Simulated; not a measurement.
Consider InHO₂ (space group Pmn2_1, No. 31; a = 3.2918 Å, b = 4.5634 Å, c = 5.2942 Å).

Now apply this change: an isotropic linear strain of +0.47 %, atoms relaxed at fixed cell.

Levels (PAW): PBEsol (420 eV, no SOC); PBEsol+SOC (420 eV, spin-orbit coupling included).

The geometry is relaxed with PBEsol.

* **PBEsol band gap**: 1.89 eV
* **PBEsol valence-band top at Γ**: 0.00, -0.03, -0.04 eV
* **PBEsol electron mass**: 0.23 mₑ (at Γ)

With PBEsol+SOC at the same geometry, the band gap is still 1.89 eV; the valence-band top at Γ (three highest Kramers pairs, from the VBM) changes from 0.00, -0.03, -0.04 eV to 0.00, -0.03, -0.05 eV; the electron mass is still 0.23 mₑ (at Γ).

Single points use the geometry relaxed with PBEsol. The spin-orbit shifts are approximate. Masses are band curvatures over ±0.01 Å⁻¹ around the edge. Stability against distortions was not tested.
